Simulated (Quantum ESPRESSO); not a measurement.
Convergence study of the plane-wave cutoff for Ge (Imma, 2 atoms in the cell)

```yaml
crystal:
  lattice:
    - [2.50838, 2.66412, 1.44413]
    - [-2.50838, 2.66412, 1.44413]
    - [-2.50838, -2.66412, 1.44413]
  atoms:
    - { symbol: Ge, position: [0.95325, 0.75000, 0.20325] }
    - { symbol: Ge, position: [0.06406, 0.25000, 0.81406] }
```

Computed with PBE, PSlibrary PAW (PBE) pseudopotentials (plane waves; Quantum ESPRESSO 7.5).

Base settings: ecutwfc = 30 Ry; ecutrho = 180 Ry; occupations = smearing; smearing = fd; degauss = 0.0073499 Ry; potentials = {Ge: Ge.pbe-n-kjpaw_psl.1.0.0.UPF}; K_POINTS = automatic 6 6 6 0 0 0; conv_thr = 1e-09 Ry.

Moved along: ecutrho.

The second cell is the first with its lattice scaled by 0.98.

The mesh stays at the base's, so the ladder's end is converged at best in this setting alone.

Only quantities that move along the ladder and can be compared are tabulated.

The count of work is k-points × plane waves × bands × iterations; it is no time. 

The starting cell comes from a database of computed structures (which also holds hypothetical and non-ambient phases and stackings), without a prior relaxation at this level. Its lattice was rescaled by up to half a per cent. One atom was moved a little off its site on purpose. Without a gap this mesh is coarse (it stands for a supercell whose shortest vector is 17 Å).

Steps (ecutwfc): 10.5 Ry; 12 Ry; 13.5 Ry; 15 Ry; 16.5 Ry; 18 Ry; 21 Ry; 24 Ry; 27 Ry; 30 Ry; 33 Ry; 36 Ry; 40 Ry; 45 Ry; 52 Ry; 60 Ry; 72 Ry.

Problem. What is the coarsest ecutwfc that holds the pressure within 0.05 GPa of the last step, with all finer ones?

Solution. 30 Ry, at 0.27 of the last step's count of work; the step before is off by 0.10 GPa.

Problem. What is the coarsest ecutwfc that holds the forces within 0.005 eV/Å of the last step, with all finer ones?

Solution. 12 Ry, at 0.071 of the last step's count of work; the step before is off by 0.010 eV/Å.

Problem. What is the coarsest ecutwfc that holds the free energy within 5 meV/atom of the last step, with all finer ones?

Solution. 27 Ry, at 0.23 of the last step's count of work; the step before is off by 8.7 meV/atom.

```tsv
ecutwfc	free energy less the last step's (meV/atom)	energy of the compressed cell less the first (meV/atom)	pressure (GPa)	largest difference of a force vector from the last step's (eV/Å)	count of work / last
10.5 Ry	128.47	24.22	-1.20	0.010	0.058
12 Ry	77.59	27.31	-0.28	0.003	0.071
13.5 Ry	49.03	27.52	0.48	0.004	0.082
15 Ry	36.52	26.23	0.88	0.002	0.099
16.5 Ry	30.98	25.49	0.93	0.002	0.11
18 Ry	25.83	25.36	0.81	0.002	0.13
21 Ry	15.74	23.65	0.63	0.004	0.16
24 Ry	8.73	22.63	0.55	0.000	0.20
27 Ry	4.23	22.09	0.60	0.001	0.23
30 Ry	2.27	21.91	0.67	0.000	0.27
33 Ry	1.62	21.82	0.70	0.000	0.31
36 Ry	1.41	21.79	0.71	0.000	0.36
40 Ry	1.15	21.76	0.69	0.000	0.42
45 Ry	0.67	21.75	0.69	0.000	0.49
52 Ry	0.28	21.74	0.70	0.000	0.62
60 Ry	0.18	21.74	0.71	0.000	0.77
72 Ry	0.00	21.73	0.70	0.000	1.0
```

The energy difference between the two cells stays within 1 meV/atom of the last step's from 24 Ry on, the total only from 45 Ry on: much of the error is common to both cells and cancels.

Two neighbours can agree and both be off: 12 Ry and 13.5 Ry differ by 0.21 meV/atom in the energy of the compressed cell less the first, yet lie about 5.8 meV/atom from the last step.

At the lowest cutoff the pressure lies 1.9 GPa under the last step's, the usual sign of Pulay stress in an incomplete plane-wave basis.
